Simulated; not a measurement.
Substrate model: Si(100) 2x1 dimer surface, one row of 4 dimers, 5 layers, bottom layer H-capped and fixed, every top atom capped by H; cell 7.7 x 15.3 Å; two neighbouring H replaced by OH; about 5 Å thick over the host's atoms, 24 atoms held; the lower dihydride is canted and the layers over it are shifted sideways by a few tenths of an Å, alike in all states. Level of theory: PBE-D3(BJ) (plane waves to 420 eV, PAW). k mesh 2 x 1 x 1. The slab states were run without spin polarisation. No spin-orbit coupling. Results hold for this slab, coverage and mesh. Barriers come from a climbing-image nudged elastic band between relaxed ends, or a saddle search from its top (force threshold 0.05 eV/Å), without zero-point or thermal terms. The saddle order is not shown. The ends were relaxed from one prepared geometry each.

Elementary step: the surface fragment of TMI exchanges a second ligand with a neighbouring O-H group, starting from the surface left by an earlier step (TMI exchanges a ligand with a surface O-H group and alkane forms), after CH4 has left.

Start:

```
atom     x (Å)   y (Å)   z (Å)
------  ------  ------  ------
Si(32)   1.696   8.312   7.572
O(62)   -3.031   8.285   9.227
O(64)    1.052   8.293   9.173
H(65)    1.767   8.256   9.833
In(a0)  -1.243   8.301  10.365
C(a5)   -0.988  10.380  10.838
H(a6)   -1.894  10.760  11.324
H(a7)   -0.121  10.543  11.488
H(a8)   -0.838  10.918   9.896
C(a9)   -0.982   6.233  10.878
H(a10)  -0.129   6.086  11.550
H(a11)  -1.896   5.854  11.349
H(a12)  -0.808   5.681   9.948
```

End:

| atom | x (Å) | y (Å) | z (Å) |
|---|---|---|---|
| Si(32) | 1.621 | 8.316 | 7.690 |
| O(62) | -2.725 | 8.319 | 9.126 |
| O(64) | 0.808 | 8.323 | 9.127 |
| H(65) | -0.062 | 6.453 | 10.768 |
| In(a0) | -0.960 | 9.103 | 9.774 |
| C(a5) | -0.964 | 10.632 | 11.280 |
| H(a6) | -1.922 | 10.605 | 11.808 |
| H(a7) | -0.130 | 10.455 | 11.965 |
| H(a8) | -0.837 | 11.596 | 10.777 |
| C(a9) | -0.971 | 6.389 | 11.379 |
| H(a10) | -0.944 | 5.455 | 11.952 |
| H(a11) | -1.013 | 7.223 | 12.095 |
| H(a12) | -1.862 | 6.392 | 10.740 |

**Question.** Give the geometry at the top of the path.

**Answer.** 
```csv
atom,x (Å),y (Å),z (Å)
Si(32),1.63,8.32,7.65
O(62),-2.88,8.29,9.18
O(64),0.82,8.35,9.12
H(65),0.39,7.46,9.88
In(a0),-1.13,8.87,10.08
C(a5),-1.05,10.74,11.13
H(a6),-2.05,10.97,11.53
H(a7),-0.32,10.67,11.94
H(a8),-0.75,11.51,10.42
C(a9),-0.38,6.74,10.82
H(a10),0.38,5.98,10.58
H(a11),-0.29,6.93,11.90
H(a12),-1.34,6.26,10.59
```
It lies 0.98 eV over the start.

Here TMI is trimethylindium.
